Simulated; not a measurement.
Bond-angle distributions (per cent of the angles at each element, bins of 10°) of a relaxed model of amorphous Co36Zr6Ta6 at 9.91 g/cm³. The numbers are results of PBE, scalar-relativistic without spin-orbit coupling (plane waves to 420 eV, PAW), not measurements. In the spin-polarised cell the level spacing at the Fermi energy can part levels of unlike spin.

A CHGNet melt-quench gave the starting glass, which DFT then relaxed. The hot cell started wider than the set density and was brought back towards it in steps. It is the lowest in DFT energy of 3 quenches. It is a model cell: composition and starting density were chosen by hand, and all elements were melted together. No dispersion term was used. Its density started from a set value of 9.47 and ended at 9.91 g/cm³. Cooling (nominally 140 K/ps over its main leg) ran many orders faster than in experiment, which tends to leave more defects and strain. Values belong to this one cell and scatter from quench to quench. Volume and shape were free in the relaxation. On a 2×2×2 Γ-centred mesh force components of up to 0.13 eV/Å stay, since the relaxation ran on one k-point at (1/4, 1/4, 1/4).

Neighbours within Co-Co 3.02 Å, Co-Zr 3.68 Å, Co-Ta 3.64 Å, Zr-Zr 4.04 Å, Zr-Ta 3.72 Å, Ta-Ta 3.56 Å count as bonded. Angles below 50° are not listed, so the columns at Zr and Ta sum to clearly less than 100.

| angle (°) | at Co | at Zr | at Ta |
|---|---|---|---|
| 50-60 | 15 | 17 | 21 |
| 60-70 | 20 | 4 | 8 |
| 70-80 | 6 | 3 | 2 |
| 80-90 | 3 | 8 | 4 |
| 90-100 | 5 | 14 | 13 |
| 100-110 | 10 | 12 | 16 |
| 110-120 | 16 | 5 | 8 |
| 120-130 | 9 | 5 | 3 |
| 130-140 | 5 | 6 | 4 |
| 140-150 | 3 | 8 | 8 |
| 150-160 | 2 | 4 | 7 |
| 160-170 | 3 | 2 | 1 |
| 170-180 | 2 | 0 | 0 |

They go with these counts of neighbours within the cut-offs, all elements included: Co mean 11.8, most often 12; Zr mean 17.2, most often 17; Ta mean 15.5, most often 15.
